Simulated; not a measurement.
Start from an 8-atom supercell of FeSi (space group P2_13, No. 198; a = 4.404 Å; non-magnetic) at its relaxed geometry.

Method: PBEsol, PAW, cutoff 420 eV, no spin-orbit coupling.

For the base:

* **Pressure**: -0.1 GPa
* **Distance from the defect site to its single nearest host atom (Fe)**: 2.26 Å

It is then changed as follows: a neutral Zn on a Si site, atoms relaxed at fixed cell, starting from a slightly rattled geometry.

Tabulated Pauling electronegativity and covalent radius: Si 1.90, 1.11 Å; Zn 1.65, 1.22 Å.

Question: What does the calculation give for the largest displacement of a host atom from its site in the perfect cell after the change?

Answer: The largest displacement of a host atom from its site in the perfect cell amounts to 0.14 Å.

Question: How does this affect the pressure?

Answer: The pressure goes up by 7.3 GPa (-0.1 GPa → 7.2 GPa).

Question: Predict the new distance from the defect atom to its single nearest host atom.

Answer: The distance from the defect atom to its single nearest host atom grows by 0.035 Å to 2.29 Å.

The magnetic state is the one reached from the starting moments; the real material's order can differ, and small cells can't hold many antiferromagnetic ones. The cell is small, so the values are those of an ordered compound at a high defect concentration; dilute-limit values will differ. Starting moments died away, wholly or in part, for the base; another magnetic solution may exist. Spin-polarised in the final run: Zn on a Si site; the other runs are not. The defect cell is spin-polarised and ends with 2.0 μB.
